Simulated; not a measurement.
Cell and atoms of amorphous Si₂₄O₄₉Ag₂:

```
Ag2O49Si24
1.0
   10.43110    -0.41150     0.24809
   -0.41150    10.95610     0.23494
    0.24809     0.23494     9.96445
Si O Ag
24 49 2
Direct
  0.89420   0.17395   0.38871
  0.53357   0.76041   0.24073
  0.78117   0.61776   0.17604
  0.50240   0.71780   0.81409
  0.17789   0.93936   0.13085
  0.47713   0.22620   0.00245
  0.09819   0.16028   0.60562
  0.24373   0.41014   0.68188
  0.30064   0.60204   0.15110
  0.17899   0.46622   0.39033
  0.75923   0.37273   0.69997
  0.02568   0.18058   0.10515
  0.63717   0.48772   0.93920
  0.44576   0.01793   0.18869
  0.25619   0.33873   0.15512
  0.49340   0.81630   0.52229
  0.47671   0.24756   0.69682
  0.86716   0.43819   0.41657
  0.89318   0.14091   0.82513
  0.35766   0.04905   0.50105
  0.74987   0.89422   0.83294
  0.98426   0.76530   0.97459
  0.20921   0.63727   0.87593
  0.77101   0.91073   0.51237
  0.14795   0.28479   0.68115
  0.33628   0.46719   0.10497
  0.19710   0.63479   0.03987
  0.77265   0.03840   0.86922
  0.23239   0.48512   0.53897
  0.23905   0.34709   0.32076
  0.11765   0.07254   0.13386
  0.56144   0.35706   0.98578
  0.22893   0.58935   0.29945
  0.83615   0.79149   0.45920
  0.53849   0.12561   0.10144
  0.54339   0.58837   0.88015
  0.43244   0.69081   0.14299
  0.21050   0.07590   0.55177
  0.71240   0.53243   0.06767
  0.33984   0.23937   0.08455
  0.51731   0.72458   0.65037
  0.95858   0.17811   0.96249
  0.39346   0.06477   0.33746
  0.21042   0.50671   0.79968
  0.78537   0.89456   0.67423
  0.34475   0.72243   0.84038
  0.91678   0.16611   0.22756
  0.67909   0.71792   0.21540
  0.37688   0.90609   0.54984
  0.60249   0.82960   0.86756
  0.44706   0.14837   0.58286
  0.02299   0.45703   0.39723
  0.74500   0.46715   0.82023
  0.53959   0.90702   0.20901
  0.61890   0.91036   0.48674
  0.46032   0.18066   0.84857
  0.91861   0.68032   0.10456
  0.18272   0.85900   0.26731
  0.08978   0.87088   0.01618
  0.85915   0.81605   0.90315
  0.82688   0.46191   0.57469
  0.47626   0.72865   0.39520
  0.62171   0.30872   0.66123
  0.06532   0.69414   0.84964
  0.84579   0.26272   0.74814
  0.81296   0.29565   0.40115
  0.38703   0.36445   0.69592
  0.80835   0.53249   0.30911
  0.99926   0.08578   0.72015
  0.10996   0.31376   0.10482
  0.02425   0.19864   0.47177
  0.33194   0.97443   0.08833
  0.82379   0.04717   0.45283
  0.01447   0.81874   0.36890
  0.95625   0.71816   0.63647
```

Methods: PBE, scalar-relativistic without spin-orbit coupling; r2SCAN, scalar-relativistic without spin-orbit coupling; HSE06, scalar-relativistic without spin-orbit coupling. Neutral PBE cell, which sets geometry, pressure and energy: sampling: a 2×2×2 Γ-centred mesh; Fermi-Dirac width 0.02 eV; no spin polarisation. Exact exchange is cut at the faces of this 10 Å cell, which leaves hybrid gaps a finite-size error.

A CHGNet melt-quench gave the starting glass, which DFT then relaxed. O atoms were pushed apart under 1.9 Å during the dynamics, to hinder bonds among them. The hot cell started wider than the set density and was brought back towards it in steps. It is the lowest in DFT energy of 2 quenches. It is a model cell: composition and starting density were chosen by hand, and all elements were melted together. No dispersion term was used. Its density started from a set value of 2.45 and ended at 2.45 g/cm³. The quench (nominally 400 K/ps over its main leg) was far faster than any real one, so the model tends to hold more defects than a real film. A cell of this size samples the disorder only roughly. The volume was held where the preparation left it and the shape relaxed.

### Question
Give the pressure, the energy against reference phases and the spacing of the highest filled and lowest empty levels.

### Answer

| Property | Value |
|---|---|
| Pressure on a 2×2×2 Γ-centred mesh | -1.11 GPa |
| Largest force and stress component on that mesh (the relaxation ran on the zone centre alone) | 0.03 eV/Å and 1.1 GPa |
| Energy relative to alpha cristobalite + Ag2O (Pn-3m) (lowest mix at this level among the phases computed, not always the ambient ones) | 0.081 eV/atom |
| Gap between localised states on a 2×2×2 Γ-centred mesh (PBE) | 2.71 eV |
| Gap between localised states at the zone centre (PBE) | 2.73 eV |
| Gap between localised states at the zone centre (r2SCAN) | 3.09 eV |
| Gap between localised states at the zone centre (HSE06) | 4.14 eV |
| Distance between the nearest levels spread over more than a fifth of the atoms or a third of the atoms of their main element (six at least) (PBE, zone centre) | 5.66 eV |

### Question
At PBE and the zone centre, how localised are the states just below and above the Fermi level (participation number: the atoms over which a state spreads)?

### Answer
The highest filled state is spread over 3.2 atoms' worth, largest on Ag74, with weights by element (charge in smoothed Voronoi cells) O 0.51, Ag 0.46, Si 0.03. The lowest empty state is spread over 5.0 atoms' worth, largest on Ag75, with weights by element (charge in smoothed Voronoi cells) Ag 0.52, O 0.41, Si 0.07.

At PBE the levels at both edges of the gap are localised (band-tail or defect states), and the nearest spread-out levels lie 5.7 eV apart at the zone centre.

Bonds are counted up to Si-Si 2.60 Å, Si-O 1.90 Å, Si-Ag 2.82 Å, O-O 1.58 Å, O-Ag 2.53 Å, Ag-Ag 3.19 Å. Two cations that share two anions don't count as bonded, nor two that share one unless they lie closer than Si-Si 2.38 Å, Si-Ag 2.74 Å, Ag-Ag 3.10 Å.

Added carriers, by the program with PBE, scalar-relativistic without spin-orbit coupling on the zone centre alone. Charged cells keep the cell fixed and stand in a uniform background, with no image correction, at a width of 0.01 eV; where the count is odd the moment is locked at 1 μB, unless the neutral cell bore moments. Each starts from the undistorted neutral geometry alone. PBE's self-interaction favours spread-out carriers, so it can miss traps that a hybrid finds.

### Question
What happens at PBE when the cell takes an extra electron and the atoms relax?

### Answer
Relaxation lowers the charged cell by 0.58 eV. The largest moves are Ag75 1.13 Å, O34 0.86 Å, O73 0.42 Å, O55 0.41 Å. The level that holds the added charge spreads over 4.2 atoms' worth, most on Ag75 (weight 0.45): a localised (trapped) carrier, which neighbours of that atom can share. Bonds broken: O34-Ag75. Made neutral again at that geometry, the cell lies +0.48 eV from the neutral start.

### Question
What happens at PBE when the cell takes a hole and the atoms relax?

### Answer
Relaxation lowers the charged cell by 0.52 eV. The largest moves are Ag75 1.65 Å, O45 0.25 Å, O34 0.23 Å, O58 0.20 Å. The level that was emptied spreads over 5.2 atoms' worth, most on Ag74 (weight 0.29): a localised (trapped) carrier, which neighbours of that atom can share. Bonds broken: O64-Ag75. Bonds formed: O45-Ag75, O61-Ag75. Made neutral again at that geometry, the cell lies +0.48 eV from the neutral start.
